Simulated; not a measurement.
zinc blende BeSe, (111) cell, on its own PBE lattice.

```
CELL_PARAMETERS angstrom
      3.66144     0.00000     0.00000
     -1.83072     3.17090     0.00000
      0.00000     0.00000     8.96863
ATOMIC_POSITIONS crystal
  Be 0.00000 0.00000 0.00000
  Se 0.00000 0.00000 0.25000
  Be 0.33333 0.66667 0.33333
  Se 0.33333 0.66667 0.58333
  Be 0.66667 0.33333 0.66667
  Se 0.66667 0.33333 0.91667
```

Methods: PBE (plane waves to 420 eV, PAW); PBE with spin-orbit coupling (plane waves to 420 eV, PAW); HSE06 (plane waves to 420 eV, PAW). Geometries and values that name no level are of the first. Values not marked SOC have no spin–orbit coupling; PBE gaps are too small against experiment. Its k-point mesh 12×12×4, Fermi–Dirac width 0.01 eV. HSE06 ran on meshes of its own (6×6×2); its edges and gaps are taken over the mesh and over extra points off it, mostly where PBE has its edges.

All levels ran on one geometry.

```
level       mesh  gap (eV)  valence edge over the mean potential (eV)  conduction edge (eV)
-------  -------  --------  -----------------------------------------  --------------------
PBE      12×12×4      2.67                                       1.81                  4.48
HSE06      6×6×2         …                                          …                     …
PBE+SOC  12×12×4      2.53                                       1.95                  4.48
```

Question: Fill in the missing entries.

Answer: 
- HSE06, gap (eV): 3.51
- HSE06, valence edge over the mean potential (eV): 1.23
- HSE06, conduction edge (eV): 4.74
